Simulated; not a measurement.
GaAs (F-43m): ε∞ = 14.26, static ε₀ = 16.22, effective LO energy 34.7 meV, hole mass 0.412 mₑ (band masses from PBEsol with spin-orbit coupling, rigid bands run with cell and atoms relaxed with PBEsol; dielectric constants and zone-centre modes from PBEsol on its own relaxed cell).

Question: Work out the Fröhlich coupling α = (1/ε∞ − 1/ε₀) √(m Ry/ħω_LO) and what it means for transport at 300 K.

Answer: 1/ε∞ − 1/ε₀ = 0.00844 and √(m × 13.606 eV/ħω) = 12.7, so α = 0.107; in weak coupling the polaron mass is about m(1 + α/6). By the iterated Boltzmann equation for weak coupling, the polar-phonon-limited mobility is 1030 cm²/(V·s) at 300 K (2300 at 200 K, 700 at 400 K).

Model: isotropic Fröhlich coupling of one parabolic band to one effective longitudinal optical (LO) phonon, from the dielectric constants and phonon modes at the zone centre, chosen so that α equals the sum over the polar modes. Acoustic, nonpolar, intervalley and impurity scattering are left out, and they lower the mobility further; with several valleys or bands the averaged mass is a rough stand-in. Semilocal functionals tend to overestimate ε∞, which makes α low and the mobility high.
